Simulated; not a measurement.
The parent structure is GaN (space group P6_422, No. 181; a = 3.125 Å, c = 7.359 Å; a hypothetical phase, not in the database extracts checked).

Perturbation: an isotropic linear strain of +4.69 %, atoms relaxed at fixed cell.

Levels (PAW): PBEsol (420 eV, without spin-orbit coupling); PBEsol+SOC (420 eV, noncollinear with spin-orbit coupling).

The geometry is relaxed with PBEsol.

| Property | Value |
|---|---|
| PBEsol valence-band top at Γ | 0.00, -0.15, -0.19 eV |
| PBEsol lowest conduction level above the VBM at special points | Γ 0.31 eV; A 2.37 eV; M 2.53 eV; L 2.61 eV |
| PBEsol gap character | direct at Γ |

### Question
Predict the valence-band top at Γ, lowest conduction level above the VBM at special points and gap character from PBEsol+SOC.

### Answer
The valence-band top at Γ (three highest Kramers pairs, from the VBM) changes from 0.00, -0.15, -0.19 eV to 0.00, -0.15, -0.18 eV; the lowest conduction level above the VBM at special points stays Γ 0.31 eV; A 2.37 eV; M 2.53 eV; L 2.61 eV; the gap character remains direct at Γ.

Single points use the geometry relaxed with PBEsol. The spin-orbit shifts are approximate. Stability against distortions was not tested. The base started in P3_121 and relaxed to P6_422 at this level.
